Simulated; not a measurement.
# bcc Mo (0 0 1) on silicon (0 0 1), Sb on 2 of 5 substrate sites at each interface (film strained to the substrate, started from cuts of the bulks and a machine-learned relaxation; slabs Si56Sb4 and Mo48, which can lie off the formulas)

A periodic stack without vacuum, bcc Mo (0 0 1) on silicon (0 0 1), Sb on 2 of 5 substrate sites at each interface (film strained to the substrate, started from cuts of the bulks and a machine-learned relaxation; slabs Si56Sb4 and Mo48, which can lie off the formulas): substrate slab Si56Sb4, film Mo48, surface cells [[-3, -1], [-1, -2]] and [[-2, 2], [-2, -2]], film strained by -3.3 and -3.3 %, outermost planes Si/Si and Mo/Mo as cut, which need not be the usual terminations and can put a slab off its formula.

The start was prepared with a machine-learned potential, and the result is one local minimum, with the in-plane cell held and forces under 0.04 eV/Å; the film can end far from its bulk form.

These are PBE (plane waves to 420 eV, PAW) values and carry that method's errors. Spin–orbit coupling is left out; the runs are not spin-polarised. Its k-point mesh 3×3×1, Fermi–Dirac width 0.05 eV.

```
Item                                                                                       Result
--------------------------------------------------------------------------------  ---------------
interface area                                                                            74.8 Å²
period                                                                                    25.52 Å
heights between the nearest atoms of the two slabs at the two interfaces          1.11 and 1.11 Å
Mo–Si contacts across the interfaces within 1.22 times the sum of covalent radii  63, mean 2.68 Å
Mo–Sb contacts across the interfaces within 1.22 times the sum of covalent radii  19, mean 2.97 Å
hole barrier (PBE)                                                                        0.23 eV
electron barrier (PBE)                                                                    0.38 eV
```

```
CELL_PARAMETERS angstrom
      8.64837     0.00053    -0.11651
     -0.00186     8.65094     0.02425
     -0.94874    -2.42920    25.52434
ATOMIC_POSITIONS crystal
  Si 0.90312 0.38862 0.02195
  Si 0.42633 0.89439 0.02644
  Si 0.53171 0.23179 0.08311
  Si 0.09627 0.41794 0.08581
  Si 0.91612 0.89936 0.02715
  Sb 0.68201 0.63836 0.04691
  Sb 0.17254 0.12622 0.04057
  Si 0.42448 0.39868 0.02099
  Si 0.18413 0.65912 0.02801
  Si 0.69599 0.13929 0.02008
  Si 0.85377 0.37916 0.18400
  Si 0.44881 0.57579 0.17441
  Si 0.65974 0.97745 0.17119
  Si 0.26028 0.15830 0.18199
  Si 0.05235 0.79004 0.17594
  Si 0.64919 0.45391 0.12744
  Si 0.22474 0.64996 0.12162
  Si 0.42724 0.02034 0.12052
  Si 0.02432 0.21015 0.13803
  Si 0.89748 0.95263 0.12212
  Si 0.76801 0.70569 0.28530
  Si 0.38265 0.89654 0.28546
  Si 0.56299 0.30745 0.28520
  Si 0.16873 0.50945 0.28436
  Si 0.96327 0.10048 0.28371
  Si 0.56936 0.78913 0.22700
  Si 0.16806 0.98289 0.23661
  Si 0.35901 0.38928 0.22967
  Si 0.96238 0.60321 0.23122
  Si 0.75028 0.18852 0.23190
  Si 0.87461 0.43081 0.39089
  Si 0.48986 0.63664 0.39743
  Si 0.69222 0.03643 0.39357
  Si 0.27861 0.22514 0.38362
  Si 0.09035 0.83734 0.39386
  Si 0.67085 0.52187 0.33863
  Si 0.28531 0.71793 0.34107
  Si 0.48332 0.11544 0.33739
  Si 0.06644 0.31913 0.33515
  Si 0.87909 0.91838 0.33955
  Si 0.82085 0.77874 0.49997
  Si 0.42611 0.03390 0.50047
  Si 0.55737 0.28023 0.49316
  Si 0.16479 0.48820 0.48694
  Si 0.04414 0.23783 0.49927
  Si 0.59783 0.86162 0.45035
  Si 0.19791 0.06072 0.44603
  Si 0.38718 0.42816 0.43971
  Si 0.98858 0.64244 0.44237
  Si 0.79761 0.24974 0.45022
  Sb 0.86651 0.51740 0.57918
  Sb 0.59938 0.77855 0.58117
  Si 0.84871 0.04332 0.60485
  Si 0.62486 0.25909 0.60414
  Si 0.11592 0.77783 0.60192
  Si 0.50581 0.46124 0.56526
  Si 0.25586 0.54278 0.57466
  Si 0.37256 0.03300 0.59457
  Si 0.10780 0.28133 0.59578
  Si 0.01670 0.95591 0.54040
  Mo 0.62937 0.81093 0.71727
  Mo 0.13057 0.81198 0.71585
  Mo 0.38146 0.56102 0.71681
  Mo 0.62839 0.31158 0.71661
  Mo 0.88023 0.56330 0.71807
  Mo 0.13317 0.30997 0.71674
  Mo 0.37678 0.06200 0.71516
  Mo 0.88325 0.06019 0.71672
  Mo 0.62771 0.54508 0.65448
  Mo 0.12037 0.54244 0.65703
  Mo 0.37068 0.30052 0.65078
  Mo 0.61849 0.04050 0.65734
  Mo 0.87520 0.29791 0.65652
  Mo 0.12328 0.04589 0.64819
  Mo 0.36966 0.79088 0.65279
  Mo 0.87037 0.79390 0.65509
  Mo 0.64918 0.84544 0.84167
  Mo 0.15009 0.84560 0.84170
  Mo 0.39871 0.59510 0.84238
  Mo 0.64932 0.34574 0.84135
  Mo 0.89965 0.59519 0.84216
  Mo 0.14957 0.34541 0.84273
  Mo 0.39915 0.09583 0.84176
  Mo 0.89966 0.09554 0.84162
  Mo 0.63960 0.57895 0.78181
  Mo 0.14094 0.57935 0.78248
  Mo 0.38991 0.32904 0.78130
  Mo 0.63995 0.07968 0.78161
  Mo 0.89111 0.32866 0.78152
  Mo 0.14056 0.07904 0.78109
  Mo 0.38993 0.82871 0.78109
  Mo 0.89062 0.82914 0.78163
  Mo 0.66543 0.87853 0.96740
  Mo 0.16667 0.87556 0.96688
  Mo 0.42218 0.63157 0.97133
  Mo 0.66485 0.38185 0.96394
  Mo 0.91716 0.63416 0.97175
  Mo 0.16286 0.38221 0.97677
  Mo 0.42120 0.13178 0.97131
  Mo 0.92178 0.12745 0.96603
  Mo 0.65894 0.61437 0.90621
  Mo 0.15921 0.61233 0.90893
  Mo 0.40538 0.36405 0.90711
  Mo 0.65759 0.11262 0.90627
  Mo 0.91163 0.36446 0.90671
  Mo 0.16245 0.11377 0.90702
  Mo 0.40829 0.86308 0.90678
  Mo 0.90917 0.86156 0.90584
```
